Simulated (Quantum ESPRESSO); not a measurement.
# σyy against uniaxial strain in bcc Ta (space group 229): C12 (Quantum ESPRESSO, PBE)

```
CELL_PARAMETERS angstrom
     -1.63219     1.65705     1.65705
      1.63219    -1.65705     1.65705
      1.63219     1.65705    -1.65705
ATOMIC_POSITIONS crystal
  Ta 0.00000 0.00000 0.00000
```

Method of the run: PBE, PSlibrary PAW (PBE) pseudopotentials (plane waves; Quantum ESPRESSO). Settings: ecutwfc = 65 Ry; ecutrho = 390 Ry; occupations = smearing; smearing = fermi-dirac; degauss = 0.0036749 Ry; potentials = {Ta: Ta.pbe-spn-kjpaw_psl.1.0.0.UPF}; K_POINTS = automatic 36 36 36 0 0 0; conv_thr = 1e-10 Ry; mixing_beta = 0.3. The cell above is the first row's. The rows stretch one cube axis (x) by the strain ε and hold the other two. Stress is positive in tension. In all rows the k mesh is held.

| ε (%) | σyy (GPa) |
|---|---|
| -1.5 | -2.15 |
| -1.0 | -1.29 |
| -0.5 | -0.47 |
| 0.0 | 0.34 |
| 0.5 | 1.11 |
| 1.0 | 1.87 |
| 1.5 | 2.61 |
| 2.0 | ? |

Taking a parabola for σyy over the 7 complete rows: Least squares gives σyy = 0.335 + 1.5843·ε - 0.0467·ε². Residuals (row less fit): -0.003, 0.006, -0.001, 0.005, -0.005, -0.003, 0.004; standard error 0.006 (degrees of freedom: 4). The slope at ε = 0, 1.5843 GPa per cent, gives C12 ≈ 100 × 1.5843 = 158 GPa, for the static lattice.

Problem. Predict the withheld σyy at ε = 2.0 from the fit, and compare with the calculation.

Solution. σyy = 0.335 + 1.5843 × 2.0 - 0.0467 × 2.0² = 3.317 GPa. The calculation gives 3.33 GPa, 0.013 GPa above the prediction (0.2 % of the range of σyy in the table). The row lies outside the fitted rows, so this is an extrapolation. From the scatter of the fitted rows alone, a prediction at this place has a standard error of 0.010 GPa, so the miss is 1.3 times that.

Carrying the step between the two nearest rows on in a straight line would have given 3.35, off by 0.02; series whose last step already gives the withheld value aren't shown. The reference cell has the volume at which an earlier scan in this program and functional put its minimum by a fit. The unstrained cell stands at a pressure of -0.34 GPa, and the constants belong to that pressure. Spin polarisation is off. Spin-orbit coupling is off. Without a gap such slopes are sensitive to mesh and smearing. Cutoffs and mesh are single choices, not tested for convergence of this quantity. Series with a scatter that would blur these digits, or in which a gap closes, are not shown. Strain series were run only where this level's volume lies within 10 % of a first guess from the measured size.
